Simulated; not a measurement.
Point defect O interstitial in alpha quartz

Calculation: PBE, PAW (plane waves to 420 eV). A supercell of 243 sites (3×3×3 repeats of a cell of 9 atoms) was used; the energies come from a Γ-point sampling of its zone. Site at the start: void with 6O2Si nearest. Finite-size correction: monopole term and site-potential alignment. Dielectric constants: PBE linear response of the host. Host gap at this level: 5.68 eV. These values are not converged in cell size to better than tenths of an eV. Levels are measured in PBE's own, too narrow, gap. Spin–orbit coupling is left out. Each state is the lowest found from its start.

Formation energies E_f are given with the Fermi level at the valence-band maximum. Chemical conditions: O-rich (Δμ(O) = 0.00 eV; only phases computed here count, gases as isolated molecules at 0 K); Si-rich (Δμ(O) = -4.16 eV; only phases computed here count, gases as isolated molecules at 0 K). Reference phases: O: O2 molecule in a box.

The name describes the start; the neighbours show where the atoms ended.

Charges with a formation energy: 0 (spin triplet only), −1, −2. Others weren't obtained, and one of them could lie lower, also by skipping a charge.

```json
[
 {"charge": "0", "moment (μB)": "not spin-polarised", "point group": "C1", "largest move off a lattice site (Å)": "0.72", "neighbours of the last O atom of the defect at the end (Å)": "O 1.48, Si 1.67, O 2.48, Si 2.53, O 2.72, O 2.76", "image correction with alignment (eV)": "0.00", "E_f, O-rich (eV)": "–", "E_f, Si-rich (eV)": "–"},
 {"charge": "0", "moment (μB)": "2.0", "point group": "C1", "largest move off a lattice site (Å)": "0.23", "neighbours of the last O atom of the defect at the end (Å)": "Si 1.87, O 2.17, O 2.20, O 2.50, O 2.53, O 2.62", "image correction with alignment (eV)": "0.00", "E_f, O-rich (eV)": "3.43", "E_f, Si-rich (eV)": "7.59"},
 {"charge": "−1", "moment (μB)": "1.0", "point group": "C2", "largest move off a lattice site (Å)": "0.55", "neighbours of the last O atom of the defect at the end (Å)": "Si 1.95, Si 1.96, O 2.32, O 2.33, O 2.47, O 2.48", "image correction with alignment (eV)": "0.24", "E_f, O-rich (eV)": "5.62", "E_f, Si-rich (eV)": "9.79"},
 {"charge": "−2", "moment (μB)": "not spin-polarised", "point group": "C2", "largest move off a lattice site (Å)": "0.80", "neighbours of the last O atom of the defect at the end (Å)": "Si 1.73, Si 1.73", "image correction with alignment (eV)": "1.03", "E_f, O-rich (eV)": "8.70", "E_f, Si-rich (eV)": "12.87"}
]
```

Point groups are those of the whole cell at tolerances of 0.03 and 0.1 Å ("near" where only the looser one holds); none is given for unsettled states.

Not the lowest form: the same atoms on another site or from another start ended lower, by 1.44 eV at charge 0; by 0.73 eV at charge −1; by 0.65 eV at charge −2. The levels below are those of this configuration alone.

No usable energy was obtained for the non-spin-polarised state of charge 0, in which the added O atom forms an O–O bond of 1.48 Å. The level ε(0/−1) below therefore starts from the neutral triplet, which isn't the lowest neutral state.

Transition levels above the valence-band maximum: ε(0/−1) = 2.19 eV; ε(−1/−2) = 3.08 eV.

Flagged in the runs: a host whose relaxation on this sampling wasn't shown to rest, a strain field that reaches the edge of the cell, zone-centre sampling.
